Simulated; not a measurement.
**Effect of electrons 2.0×10^21 cm⁻³ on CsSnBr3**

Start from CsSnBr$_{3}$ in the cubic perovskite structure (space group Pm-3m, No. 221; a = 5.829 Å).

The change: electron doping at 2.0×10^21 cm⁻³ (0.396 per cell), with a uniform compensating background at fixed cell and a 300 K Fermi–Dirac width.

All numbers come from plane-wave PAW DFT at the r2SCAN level (unnamed code 500 eV), no SOC. Settings: 8×8×8 k-points, 0.0259 eV Fermi–Dirac smearing.

```tsv
quantity	base	changed	shift
gap between the host's bands	0.64 eV	0.62 eV	-0.026 eV
gap character	direct at R	direct at R	–
valley order (the lowest conduction-band minima on the path, energy above the VBM, named in the base's zone)	R along ⟨111⟩ 0.64 eV; Γ 2.54 eV	R along ⟨111⟩ 0.62 eV; Γ 2.01 eV	–
Fermi level relative to the doped band's edge (positive inside the band; to 0.05 eV)	–	+0.55 eV	–
```

Final structure:

```yaml
crystal:
  lattice:
    - [5.82884, 0.00000, 0.00000]
    - [0.00000, 5.82884, 0.00000]
    - [0.00000, 0.00000, 5.82884]
  atoms:
    - { symbol: Cs, position: [0.00000, 0.00000, 0.00000] }
    - { symbol: Sn, position: [0.50000, 0.50000, 0.50000] }
    - { symbol: Br, position: [0.00000, 0.50000, 0.50000] }
    - { symbol: Br, position: [0.50000, 0.50000, 0.00000] }
    - { symbol: Br, position: [0.50000, 0.00000, 0.50000] }
```
Cell charge -0.396074.

Charged cell with a jellium background: band edges are those of the host's band count, energies are not comparable with the neutral cell, and many-body gap narrowing is missing. No phonon test of stability was made. Many cubic perovskites are stable only at high temperature; tilts and polar distortions were not tested.
